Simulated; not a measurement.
The parent structure is Pd in the fcc (Cu type) structure (space group Fm-3m, No. 225; a = 3.943 Å). Axes: x, y, z lie along the cube axes.

Calculations: PBE (PAW, no spin-orbit coupling).

Strains are applied to the cell and any free atomic positions relax.

One change was made to it. Results:

The shortest interatomic distance decreases by 0.35 pm to 278.4 pm; the pressure (mean of the normal stresses, compression positive) goes from zero to 0.4 GPa; the energy stays essentially unchanged.

### Question
Name the change that was made.
A) uniaxial strain ε_zz = −0.66 %
B) uniaxial strain ε_zz = +1.82 %
C) uniaxial strain ε_xx = −0.25 %

### Answer
C, uniaxial strain ε_xx = −0.25 %. For comparison, the pressure in the other runs: uniaxial strain ε_zz = −0.66 % gives 1.1 GPa; uniaxial strain ε_zz = +1.82 % gives -2.9 GPa.

Without a gap, meshes like the base's 20×20×20 leave anisotropic stresses uncertain by several tenths of a GPa, and small strain energies with them. Whether these cells are dynamically stable was not tested. All final runs are without spin polarisation.
